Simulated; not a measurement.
BeS, response to strain

Take BeS in the zinc blende structure (space group F-43m, No. 216; a = 4.838 Å) as the base. Axes: x, y, z lie along the cube axes.

Strains are applied to the cell and any free atomic positions relax; under biaxial strain the out-of-plane vector relaxes too.

Level of theory: PBEsol, PAW, 420 eV (without spin-orbit coupling).

Candidates:
(a) biaxial strain −1.50 %, plane normal [001], relaxed out of plane
(b) biaxial strain +1.50 %, plane normal [001], relaxed out of plane
(c) biaxial strain −1.00 %, plane normal [001], relaxed out of plane
(d) biaxial strain +2.00 %, plane normal [001], relaxed out of plane
(e) biaxial strain +0.50 %, plane normal [001], relaxed out of plane

### Question
Order them by out-of-plane strain, highest first.

### Answer
(a) biaxial strain −1.50 %, plane normal [001], relaxed out of plane (+1.20 %), (c) biaxial strain −1.00 %, plane normal [001], relaxed out of plane (+0.80 %), (e) biaxial strain +0.50 %, plane normal [001], relaxed out of plane (-0.41 %), (b) biaxial strain +1.50 %, plane normal [001], relaxed out of plane (-1.25 %), (d) biaxial strain +2.00 %, plane normal [001], relaxed out of plane (-1.67 %)

No phonon test of stability was made.
